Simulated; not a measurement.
# (Cd,Sn)S: CdSnS$_{2}$

A 16-atom cell of (Cd,Sn)S started in the rock salt structure, site fractions Cd 0.500, Sn 0.500, short-range order -0.33 among the nearest mixed sites of the first mixed sublattice (0 is random, a negative value favours unlike neighbours), space group P4/mmm at the end, an ordered arrangement that its symmetry holds.

All values below come from PBE (plane waves to 420 eV, PAW). Spin–orbit coupling is left out. Its k-point mesh 4×4×4, Fermi–Dirac width 0.01 eV.

volume per atom: 22.73 Å³
S–Sn bonds (within 1.22 times the sum of covalent radii): 2.833 Å on average, from 2.832 to 2.835 (24)
Cd–S bonds (within 1.22 times the sum of covalent radii): 2.833 Å on average, from 2.832 to 2.835 (24)
PBE gap over the mesh and listed points off it: closed or nearly so

```
CELL_PARAMETERS angstrom
      0.00000     5.66383     5.66383
      5.66941     0.00000     5.66383
      5.66941     5.66383     0.00000
ATOMIC_POSITIONS crystal
  Sn 0.00000 0.00000 0.00000
  Cd 0.00000 0.00000 0.50000
  Cd 0.00000 0.50000 0.00000
  Sn 0.00000 0.50000 0.50000
  Sn 0.50000 0.00000 0.00000
  Cd 0.50000 0.00000 0.50000
  Cd 0.50000 0.50000 0.00000
  Sn 0.50000 0.50000 0.50000
  S  0.25000 0.25000 0.25000
  S  0.25000 0.25000 0.75000
  S  0.25000 0.75000 0.25000
  S  0.25000 0.75000 0.75000
  S  0.75000 0.25000 0.25000
  S  0.75000 0.25000 0.75000
  S  0.75000 0.75000 0.25000
  S  0.75000 0.75000 0.75000
```
